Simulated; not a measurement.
System: ZnSnP₂ (I-42d, No. 122, 8 atoms in the cell; start mp-4175). Method: r²SCAN (PAW).

Settings: plane-wave cutoff 500 eV, 10×10×10 k mesh, Fermi–Dirac smearing 0.05 eV, scalar-relativistic PAW data made under PBE.

Cell (relaxed at this level):

```cif
data_P4Sn2Zn2
_chemical_formula_sum 'Zn2 Sn2 P4'
_space_group_name_H-M_alt 'P 1'
_space_group_IT_number 1
_cell_length_a 6.93064
_cell_length_b 6.93064
_cell_length_c 6.93064
_cell_angle_alpha 131.885
_cell_angle_beta 131.885
_cell_angle_gamma 70.411
loop_
_space_group_symop_operation_xyz
  'x, y, z'
loop_
_atom_site_label
_atom_site_type_symbol
_atom_site_fract_x
_atom_site_fract_y
_atom_site_fract_z
_atom_site_occupancy
Zn1 Zn 0.75000 0.25000 0.50000 1
Zn2 Zn 0.00000 0.00000 0.00000 1
Sn1 Sn 0.25000 0.75000 0.50000 1
Sn2 Sn 0.50000 0.50000 0.00000 1
P1 P 0.37500 0.35327 0.47827 1
P2 P 0.64673 0.12500 0.02173 1
P3 P 0.87500 0.89673 0.52173 1
P4 P 0.10327 0.62500 0.97827 1
```

**Question.** Give the computed band gap.

**Answer.** 
band gap: 1.25 eV (on the SCF k mesh)

Note: the relaxation could not lower the start's symmetry, so the cell can be a saddle point above a distorted one.

Spin–orbit coupling is not included.

Static lattice: no zero-point or thermal effects.

A start named mp-… is a Materials Project structure, which need not be a measured phase.
